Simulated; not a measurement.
Sb2Te3, alloy series

Start from Sb$_{2}$Te$_{3}$ in the Bi2Te3 type structure (space group R-3m, No. 166).

```cif
data_Sb6Te9
_chemical_formula_sum 'Sb6 Te9'
_space_group_name_H-M_alt 'R-3m :H'
_space_group_IT_number 166
_space_group_name_Hall '-R 3 2"'
_cell_length_a 4.28594
_cell_length_b 4.28594
_cell_length_c 30.93040
_cell_angle_alpha 90.000
_cell_angle_beta 90.000
_cell_angle_gamma 120.000
loop_
_atom_site_label
_atom_site_type_symbol
_atom_site_symmetry_multiplicity
_atom_site_Wyckoff_symbol
_atom_site_fract_x
_atom_site_fract_y
_atom_site_fract_z
_atom_site_occupancy
Sb1 Sb 6 c 0.00000 0.00000 0.39725 1
Te1 Te 3 a 0.00000 0.00000 0.00000 1
Te2 Te 6 c 0.00000 0.00000 0.21455 1
```
(The calculation used a cell of 5 atoms; values per cell refer to that cell.)

The other end (x = 1) is Bi₂Te₃ (space group R-3m, No. 166): 35.00 Å³/atom, gap 0.68 eV.

Bi replaces a fraction x of Sb; each row is one arrangement (x, atoms in the cell, starting space group or random), fully relaxed.

Calculations: r2SCAN+rVV10, spin-orbit coupling left out.

```
Bi fraction x           volume per atom (Å³/atom)
----------------------  -------------------------
0                                          32.803
0.25 (Pm, 10 atoms)                             ?
0.5 (P2_1/m, 10 atoms)                     33.986
0.75 (Cm, 10 atoms)                        34.482
1                                          34.995
```

Q: Fit V(x) = (1 − x) V(0) + x V(1) − b x(1 − x) with the ends held (b = 0 is Vegard's rule) to the rows shown and predict the withheld row.

A: Least squares on the printed values gives b = -0.29 Å³/atom, against 33.351 Å³/atom from the straight line alone (largest residual 0.019 Å³/atom); this predicts 33.405 Å³/atom, and the run gives 33.393 Å³/atom, 0.012 lower.

These are small ordered cells, not random alloys; other orderings at the same x differ. With Bi, Sb and Te present, leaving out spin-orbit coupling can change the band edges. No phonon test of stability was made.
